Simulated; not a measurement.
We consider SrTe (Pm-3m, No. 221, 2 atoms in the cell; start mp-10653; a measured phase of this formula has another space group), described by r²SCAN0 (plane waves, PAW).

Numerical settings: plane-wave cutoff 520 eV, 6×6×6 k mesh, Fermi–Dirac smearing 0.01 eV, scalar-relativistic PAW data made under PBE.

Cell (relaxed with PBEsol):

```
SrTe
1.0
    4.01475     0.00000     0.00000
    0.00000     4.01475     0.00000
    0.00000     0.00000     4.01475
Sr Te
1 1
Cartesian
  0.00000   0.00000   0.00000
  2.00737   2.00737   2.00737
```

Task: What does this level give for the band gap and direct gap at Γ?

Result: 
* **band gap**: 1.94 eV (on the SCF k mesh)
* **direct gap at Γ**: 3.21 eV

Note: cell and atoms aren't relaxed at this level (pressure 1.7 GPa).

Spin–orbit coupling is not included; with these elements it can move the gap by several tenths of an eV or more.

Computed values are for the static lattice.

A start named mp-… is a Materials Project structure, which need not be a measured phase.
